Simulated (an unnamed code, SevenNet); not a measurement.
**Ta2Si (I4/mcm, No. 140; start mp-2783): properties by level of theory**

```
level (code)              lattice parameter a (Å)  c axis length (Å)  enthalpy of formation (eV/atom)
------------------------  -----------------------  -----------------  -------------------------------
SevenNet-0 (SevenNet)                       6.162              5.148                           -0.585
SevenNet-l3i5 (SevenNet)                    6.188              5.098                           -0.561
PBEsol (unnamed code)                             6.137              5.040                           -0.607
PBE-D4 (unnamed code)                             6.160              5.054                           -0.604
```

Caveats: the relaxation could not lower the start's symmetry, so the cell can be a saddle point above a distorted one (SevenNet-0, SevenNet-l3i5, PBEsol, PBE-D4). The unnamed code's density-functional and Hartree–Fock values are scalar-relativistic unless marked +SOC, with PAW data made under PBE.

A start named mp-… is a Materials Project structure, which can be a computed phase never made.

The unnamed code is an electronic-structure program.
